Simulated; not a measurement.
A periodic cell of SiC (wurtzite, 2H) whose third vector is tilted, so that it holds one planar fault; atoms relaxed along the normal.

```xyz
24
Lattice="3.0919 0.0000 0.0000 0.0000 5.0742 0.0000 1.5459 0.0000 16.0658" Properties=species:S:1:pos:R:3 pbc="T T T"
Si     1.5459     0.0052     0.9308
C      1.5459     0.6351    15.1496
Si     1.5459     2.5423    15.1350
C      1.5459     3.1722     0.9162
Si     0.0000     0.0052    14.2371
C      0.0000     0.6351     1.8631
Si     0.0000     2.5423     1.8287
C      0.0000     3.1722    14.2027
Si     1.5459     0.0052     6.2733
C      1.5459     0.6351     4.5047
Si     1.5459     2.5423     4.4935
C      1.5459     3.1722     6.2675
Si     0.0000     0.0052     3.6319
C      0.0000     0.6351     7.1495
Si     0.0000     2.5423     7.1455
C      0.0000     3.1722     3.6130
Si     1.5459     0.0052    11.5724
C      1.5459     0.6351     9.7984
Si     1.5459     2.5423     9.7926
C      1.5459     3.1722    11.5611
Si     0.0000     0.0052     8.9204
C      0.0000     0.6351    12.4528
Si     0.0000     2.5423    12.4340
C      0.0000     3.1722     8.9163
```

k-points: Γ-centred 8×5×2 mesh; occupations: Fermi-Dirac, 0.050 eV; spin polarisation not allowed. No spin-orbit coupling.

By how much is the crystal slipped, and what fault energy does PBE give against the unslipped cell?

On the prismatic {10-10} plane the upper crystal moved by 6/12 of 1/3<11-20>, a shift of (1.55, 0.00) Å; the fault energy is 3940 mJ/m² at the held height of the stack.
